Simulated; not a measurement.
Base system: K₂PtC₂ (space group P-3m1, No. 164; a = 5.2104 Å, c = 5.2258 Å; a cell from a computed database, its experimental status unchecked). Axes: x lies along a and z along c of the hexagonal cell.

Calculations: unnamed code, PBE, PAW, cutoff 420 eV, scalar-relativistic without spin-orbit coupling, earlier PAW set.

Before the change:

The width of the top valence band comes out as 1.45 eV and the pressure is 0.00 GPa.

Modification: compressive biaxial strain of 1.53 % in the plane normal to [001], as in epitaxy on a mismatched substrate; the out-of-plane cell vector and the atoms relax.

Q: Predict the new energy relative to the base, width of the top valence band, ratio −ε⊥/ε∥ and pressure.

A: The energy increases by 2.0 meV/atom; the width of the top valence band falls by 0.024 eV, from 1.45 eV to 1.42 eV; the ratio −ε⊥/ε∥ is 0.06; the pressure (mean of the normal stresses, compression positive) goes from zero to 0.59 GPa.

Spin-orbit coupling, missing from the scalar runs, can matter with Pt. The levels and masses belong to the bands next to the band gap. Whether these cells are dynamically stable was not tested.
